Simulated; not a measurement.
An input (PBEsol (PAW; 420 eV plane waves; spin-orbit coupling left out)):

Input:
```yaml
crystal:
  lattice:
    - [0, 3.0409246285, 3.0409246285]
    - [3.0409246285, 0, 3.0409246285]
    - [3.0409246285, 3.0409246285, 0]
  atoms:
    - { symbol: Se, position: [0.75, 0.75, 0.75] }
    - { symbol: Cd, position: [0, 0, 0] }
basis: { ecutwfc: 420, ecutrho_ratio: 4, xc_grid: 2, fft_grid_basis: typed }
kpoints: { mp_grid: { grid: [9, 9, 9] } }
hamiltonian:
  xc: pbesol
  dispersion: none
  pseudopotentials: { kind: paw }
scf: { occupations: { method: fermi_dirac, width: 0.05 }, convergence: { dr2_threshold: 0.0000000002 } }
output: { forces: true, stress: true }
checkpoint: { write: state.ck, write_every: 1000 }
```

Q: Which set-up lines will the program print for symmetry, k-points, plane waves at Γ and bands?

A: Space group F-43m (ITA 216) with 24 operations, k-points 35 of 729, 1067 plane waves at Γ, 22 bands.

Relaxations can't break the symmetry they start with, and stability was not tested.
